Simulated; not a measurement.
Start of a relaxation of (ZnTe)7/(CuI)7 zinc blende (110) superlattice on ZnTe:

```xyz
28
Lattice="4.3699 0.0000 0.0000 0.0000 6.1800 0.0000 0.0000 0.0000 30.1687" Properties=species:S:1:pos:R:3 pbc="T T T"
Zn     0.0000     0.0000     0.0000
Te     2.1850     1.5450     0.0000
Zn     2.1850     3.0900     2.1850
Te     0.0000     4.6350     2.1850
Zn     0.0000     0.0000     4.3699
Te     2.1850     1.5450     4.3699
Zn     2.1850     3.0900     6.5549
Te     0.0000     4.6350     6.5549
Zn     0.0000     0.0000     8.7398
Te     2.1850     1.5450     8.7398
Zn     2.1850     3.0900    10.9248
Te     0.0000     4.6350    10.9248
Zn     0.0000     0.0000    13.1098
Te     2.1850     1.5450    13.1098
Cu     2.1850     3.0900    15.2647
I      0.0000     4.6350    15.2647
Cu     0.0000     0.0000    17.3895
I      2.1850     1.5450    17.3895
Cu     2.1850     3.0900    19.5144
I      0.0000     4.6350    19.5144
Cu     0.0000     0.0000    21.6392
I      2.1850     1.5450    21.6392
Cu     2.1850     3.0900    23.7641
I      0.0000     4.6350    23.7641
Cu     0.0000     0.0000    25.8890
I      2.1850     1.5450    25.8890
Cu     2.1850     3.0900    28.0138
I      0.0000     4.6350    28.0138
```

All values below come from PBE (plane waves to 420 eV, PAW). Scalar-relativistic, without spin–orbit coupling. Its k-point mesh 6×4×1, Fermi–Dirac width 0.01 eV.

Held fixed: cell quantities a, b, angles; free forces relaxed under 0.02 eV/Å.

### Question
What does it relax into, and how much energy is released?

### Answer
The energy falls by 0.181 eV, and the end has space group Pmm2, which the start had and the run cannot lower.

```xyz
28
Lattice="4.3699 0.0000 0.0000 0.0000 6.1800 0.0000 0.0000 0.0000 30.2233" Properties=species:S:1:pos:R:3 pbc="T T T"
Zn     0.0000     0.0709     0.1467
Te     2.1850     1.5508    -0.0406
Zn     2.1850     3.0152     2.1835
Te     0.0000     4.5682     2.2008
Zn     0.0000    -0.0593     4.3827
Te     2.1850     1.4863     4.3808
Zn     2.1850     3.0302     6.5667
Te     0.0000     4.5746     6.5667
Zn     0.0000    -0.0593     8.7508
Te     2.1850     1.4863     8.7527
Zn     2.1850     3.0152    10.9499
Te     0.0000     4.5682    10.9327
Zn     0.0000     0.0709    12.9868
Te     2.1850     1.5508    13.1740
Cu     2.1850     3.0668    15.2202
I      0.0000     4.6385    15.3239
Cu     0.0000     0.0692    17.4279
I      2.1850     1.5820    17.4357
Cu     2.1850     3.1554    19.5558
I      0.0000     4.6737    19.5538
Cu     0.0000     0.0668    21.6784
I      2.1850     1.5830    21.6784
Cu     2.1850     3.1554    23.8009
I      0.0000     4.6737    23.8029
Cu     0.0000     0.0692    25.9288
I      2.1850     1.5820    25.9210
Cu     2.1850     3.0668    28.1365
I      0.0000     4.6385    28.0328
```
